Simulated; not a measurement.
**Worked example: self-consistent single point of Li2S (Fm-3m, 3 atoms in the cell) in the unnamed code**

Level of theory: LDA (PW92), default PAW files made with PBE (plane waves; the unnamed code).

The input file:

Unnamed-code input:
```yaml
# Li2S
crystal:
  lattice:
    - [0.000000, 2.845700, 2.845700]
    - [2.845700, 0.000000, 2.845700]
    - [2.845700, 2.845700, 0.000000]
  atoms:
    - { symbol: Li, position: [0.250000, 0.250000, 0.250000] }
    - { symbol: Li, position: [0.750000, 0.750000, 0.750000] }
    - { symbol: S, position: [0.000000, 0.000000, 0.000000] }
basis:
  ecutwfc: 30.9 Ry
kpoints:
  mp_grid: { grid: [8, 8, 8] }
hamiltonian:
  xc: lda
  pseudopotentials: { kind: paw }
scf:
  occupations: { method: fermi_dirac, width: 0.0007 Ry }
output:
  forces: true
  eigenvalues: true
  stress: true
```

The program printed (abridged):

```
WARN dft: RAYON_NUM_THREADS=1 ignored (pool sized by the plan → 1); use --threads N
Pseudopotentials: kind: paw
Pseudopotential: Li, paw, valence charge 3
Pseudopotential: S, paw, valence charge 6
Crystal: 3 atoms, lattice volume = 46.089 Å³
Basis set: ecut = 420.4159175005146 eV, 893 PW (Γ)
Bands: 10, of which v1, the nominal top of the filled ones, is band 6 counted from 1 (5 counted from 0)
Symmetry: 48 space group operations
Space group: Fm-3m (ITA 225), of the structure as read, at distance tolerance 3.6e-5 Å
k-points: 29 of 512
PAW frozen core: S, regenerated for the run's functional, and the local potential with it
Initial density: superposition of atomic densities (neutral atoms: chi_scale 0, normalization atom), corrected by the library's trained network
Initial wavefunctions: pseudopotential atomic-orbital guess
Eigensolver: davidson
Functional: x = slater, c = lda
SCF iter   1: F=—  HF=-1277.040714 eV  |F-HF|=—  |Δ(HF+E_count)|=         —  Δρ=5.93e-3  dr2=9.90e-3  ethr=1.77e-3  ⟨swp⟩=4.2  Hψ=1803  notcnv=0
all-band conjugate gradients solve this SCF's bands
preconditioner: auto → none
SCF iter   2: F=—  HF=-1277.030607 eV  |F-HF|=—  |Δ(HF+E_count)|=   1.01e-2  Δρ=2.60e-3  dr2=1.24e-3  ethr=8.25e-5  ⟨swp⟩=2.0  Hψ=812  notcnv=0
SCF iter   3: F=—  HF=-1277.028934 eV  |F-HF|=—  |Δ(HF+E_count)|=   1.67e-3  Δρ=6.75e-4  dr2=3.97e-4  ethr=1.03e-5  ⟨swp⟩=2.0  Hψ=581  notcnv=0
SCF iter   4: F=—  HF=-1277.028801 eV  |F-HF|=—  |Δ(HF+E_count)|=   1.33e-4  Δρ=1.05e-4  dr2=3.28e-6  ethr=3.31e-6  ⟨swp⟩=2.0  Hψ=470  notcnv=0
SCF iter   5: F=—  HF=-1277.028802 eV  |F-HF|=—  |Δ(HF+E_count)|=   1.08e-6  Δρ=1.36e-5  dr2=6.81e-8  ethr=2.74e-8  ⟨swp⟩=2.3  Hψ=402  notcnv=0
SCF iter   6: F=-1277.028802 eV  HF=-1277.028802 eV  |F-HF|=4.71e-11  |Δ(HF+E_count)|=   2.03e-8  Δρ=1.01e-6  dr2=1.34e-10  ethr=5.68e-10  ⟨swp⟩=2.3  Hψ=983  notcnv=0
SCF 1 converged in 6 iterations: F = -1277.028802 eV  dr2 = 1.34e-10
SCF converged after 6 iterations
Free energy (F): -1277.028802 eV
Harris-Foulkes:  -1277.028802 eV  (|F-HF|=4.71e-11)
Internal energy: -1277.028802 eV  (E = F + TS)
E sigma→0 (E₀):  -1277.028802 eV
Fermi energy:    3.750563 eV
--- Per-component energies (eV) ---
  E_band       = -176.127638
  E_kinetic    = 152.697688
  E_local      = -368.265412  (includes V_loc(G=0)·N_el)
  E_nonlocal   = -36.741639
  E_hartree    = 110.917922
  E_xc         = -118.799414
  E_vxc        = -117.134153  (∫ρ·V_xc dr)
  E_paw        = -605.934206  (= ΣΔE_a)
  E_vpaw       = -28.520019  (= ΣTr[D̂ρ^β])
  E_aug_tail   = 0.000054  (compensation charges beyond the density's cutoff)
  E_ewald      = -411.056992
  E_core_change = 0.153198  (= ΣΔE_core)
  E_smearing   = -0.000000  (= −TS)
  E_closure    = -0.000000  (closes the sum)
  Σ components = -1277.028802   (vs F -1277.028802, Δ=0.00e0)
--- Forces (eV/Å), atoms counted from 1 ---
  atom   1  Li    -0.00000000     0.00000000    -0.00000000
   [... zero for the other atoms too ...]
  max |Σ_I F_I| component: 1.16e-17 eV/Å
--- Stress (GPa, compression-positive) ---
       -2.685785       0.000000      -0.000000
       -0.000000      -2.685785       0.000000
       -0.000000      -0.000000      -2.685785
  P = ⅓ Tr σ = -2.6858 GPa (-26.858 kbar)
  The stress holds the Pulay correction. Without it, at fixed plane waves, as pw.x and ABINIT print it: P = -2.6922 GPa
--- Band table (eV; the first three rows and the last of 29) ---
  k-point 0: bands = ["-40.9997", "-40.9507", "-8.8303", "2.1675", "2.1675", "2.1675", "6.2384", "8.1726", "8.1726", "8.1726"]
  k-point 1: bands = ["-40.9977", "-40.9524", "-8.7736", "1.5487", "2.0756", "2.0756", "6.6744", "8.4102", "8.4102", "8.5390"]
  k-point 2: bands = ["-40.9920", "-40.9574", "-8.6278", "0.4323", "1.8779", "1.8779", "7.3427", "8.7406", "8.7406", "9.4001"]
  k-point 28: bands = ["-40.9739", "-40.9739", "-8.2581", "0.3027", "0.3027", "0.3370", "7.4801", "9.2153", "10.9069", "10.9069"]
```

The run converged in 6 iterations.

The starting cell has typed, rounded lattice constants, without a prior relaxation at this level. Its lattice was rescaled by up to half a per cent. The unnamed code's pressure includes its estimate of the finite-basis (Pulay) stress.
